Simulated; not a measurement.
**FeS2 with two functionals, pressure 75 GPa**

Take FeS2 (space group Pnnm, No. 58; a = 4.439 Å, b = 5.409 Å, c = 3.390 Å; non-magnetic) as the base.

(Cell as relaxed with PBE.)

Levels (PAW): PBE (420 eV, no spin-orbit coupling); PBEsol (420 eV, scalar-relativistic without spin-orbit coupling).

Each level relaxes its own structure.

```json
[
 {"base": "volume per atom", "PBE": "13.57 Å³", "PBEsol": "12.98 Å³"},
 {"base": "band gap", "PBE": "0.88 eV", "PBEsol": "0.92 eV"}
]
```

One thing is altered: cell and atoms relaxed at a pressure of 75 GPa.

```csv
quantity,PBE,PBEsol
shift of the gap caused by the change,+0.19 eV,+0.07 eV
smallest direct gap,1.42 eV,1.39 eV
volume per atom,10.38 Å³,10.16 Å³
```

PBE's shift of the gap caused by the change lies 0.12 eV above PBEsol's; PBE's smallest direct gap lies 0.03 eV above PBEsol's; PBE's volume per atom lies 0.22 Å³ above PBEsol's (2.2 %). Neither level is exact; PBEsol is the comparison here, not a measurement.

Load acts through the strain it causes; cell and atoms are relaxed under it. Stability against distortions was not tested. Competing high-pressure phases were not computed. Seeded moments were not kept for the base. The final runs are not spin-polarised.
